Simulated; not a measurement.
Start from AlRu in the CsCl type structure (space group Pm-3m, No. 221; a = 2.976 Å).

Method: PBEsol/PAW, no SOC.

Before the change:

| Quantity | Result |
|---|---|
| Lattice parameter a | 2.976 Å |

Now apply this change: B takes the place of Ru on all its sites; the structure is relaxed again.

**Question.** Predict the new lattice parameter a.

**Answer.** The lattice parameter a decreases by 0.2107 Å to 2.766 Å.

Stability against distortions was not tested. As relaxed here, AlB is a hypothetical phase, not in the database extracts checked. All final runs are without spin polarisation.
